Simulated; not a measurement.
The reference is PtS2 in the CdI2 type structure (space group P-3m1, No. 164; a = 3.5836 Å, c = 4.6568 Å; layered, stacked along the Cartesian z axis).

Structures relaxed with PBE-D3(BJ) (PAW, no spin-orbit coupling).

Base:

Simulated powder pattern, Cu Kα1, λ = 1.54056 Å (kinematic, ideal powder, no thermal factors, no anomalous dispersion; the 10 strongest lines at most, above 2 %, up to 2θ = 90°):

```csv
2θ (°),I/Imax (%),hkl
19.04,62,(001)
28.74,50,(100)
34.71,100,(101)
48.86,47,(012)
50.92,27,(110)
54.85,24,(111)
63.10,18,(021)
67.40,14,(013)
73.24,14,(202)
85.25,16,(211)
```

One thing is altered: cell and atoms relaxed at a pressure of 5 GPa.

After the change:

Simulated powder pattern, Cu Kα1, λ = 1.54056 Å (kinematic, ideal powder, no thermal factors, no anomalous dispersion; the 10 strongest lines at most, above 2 %, up to 2θ = 90°):

| 2θ (°) | d (Å) | I/Imax (%) | hkl |
|---|---|---|---|
| 20.34 | 4.362 | 52 | (001) |
| 28.92 | 3.084 | 51 | (100) |
| 35.62 | 2.518 | 100 | (101) |
| 51.26 | 1.781 | 70 | (110) |
| 55.71 | 1.649 | 23 | (111) |
| 59.93 | 1.542 | 7.2 | (200) |
| 63.98 | 1.454 | 22 | (021) |
| 71.71 | 1.315 | 11 | (013) |
| 75.43 | 1.259 | 14 | (202) |
| 86.31 | 1.126 | 27 | (211) |

The indices refer to the base's conventional cell; one index is shown for lines that coincide.

Load acts through the strain it causes; cell and atoms are relaxed under it. Stability against distortions was not tested. No other phases were tried under pressure. All final runs are without spin polarisation.
